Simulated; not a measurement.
# Worked sum: formation energy of Zr2SiN (P6₃/mmc) from the elements

Subject: the formation energy of Zr2SiN (P6₃/mmc) from the elements. Reaction: Si (diamond) + 2 Zr (hcp) + 1/2 N2 (gas) → Zr2SiN (P6₃/mmc). A negative value means that the right-hand side lies lower. The value is per atom of the solid.

Zr2SiN (P6₃/mmc), 8 atoms in the cell; this is a structure built by hand that this text hasn't matched to a measured one. Conventional cell: a = 3.2660 Å, b = 3.2660 Å, c = 13.4527 Å, α = 90.00°, β = 90.00°, γ = 120.00°.

Setting: static, neutral cells (PAW) whose structures rest at the PBE level. The program runs with its default PAW set. Other levels take these structures. The lattices are those relaxed with PBE, so at other levels the solids can be strained, which adds to the spread. A dispersion term (D3(BJ), or D4 for r2SCAN) was computed beside these levels and is taken off wherever the name lacks it.

Total energies of the cells in eV, at zero smearing width. They compare only within one column; the weights balance every element.

| cell | atoms | weight | PBE | PBEsol |
|---|---|---|---|---|
| Zr2SiN (P6₃/mmc) | 8 | +1 | -18784.22543 | -18524.76283 |
| Si (diamond) | 2 | −1 | -1271.61962 | -1242.97967 |
| Zr (hcp) | 2 | −2 | -8367.67060 | -8257.24768 |
| N2 (gas) | 2 | −1 | -768.02626 | -756.94351 |

PBE: (-18784.22543) − (-1271.61962) − 2 × (-8367.67060) − (-768.02626) = -9.238 eV; dividing by 8 atoms gives -1.15 eV/atom.

PBEsol: (-18524.76283) − (-1242.97967) − 2 × (-8257.24768) − (-756.94351) = -10.344 eV; dividing by 8 atoms gives -1.29 eV/atom.

What follows from the PBE value: A formula unit of Zr2SiN has 4 atoms, so it forms with -1.1548 × 4 = -4.619 eV, or -445.7 kJ/mol at 96.485 kJ/mol per eV.
